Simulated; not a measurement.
```
CELL_PARAMETERS angstrom
      2.99817     0.00000     0.00000
     -1.49908     2.59649     0.00000
      0.00000     0.00000     5.93296
ATOMIC_POSITIONS crystal
  Cd 0.33333 0.66667 0.25000
  Cd 0.66667 0.33333 0.75000
```

All values below come from PBE, DFPT electron-phonon coupling, linearised Boltzmann equation (plane waves, PAW, scalar-relativistic). Condition of this run: functional PBE, cell relaxed with it. How the cell was made: relaxed with this functional, without spin-orbit coupling.

Predict the intrinsic resistivity at 300 K.

16.9 (x), 16.9 (y), 29 (z) μΩ·cm.

A metal at this level (no band gap). These values are well above those measured for cadmium: PBE makes the c axis of this hcp cell clearly too long, and the phonons are those of this stretched cell. Only scattering by harmonic phonons is included (no impurities, grain boundaries, electron-electron scattering or thermal expansion). Spin-orbit coupling is left out. The squared frequency of the phonon mode least converged on the k mesh is uncertain by about 28 %. Halving the electron mesh (32x32x16) moves the resistivity by up to 8 % at 300 K. Smearing 0.20 eV; phonons on a 5x5x3 q mesh, which this run doesn't test.
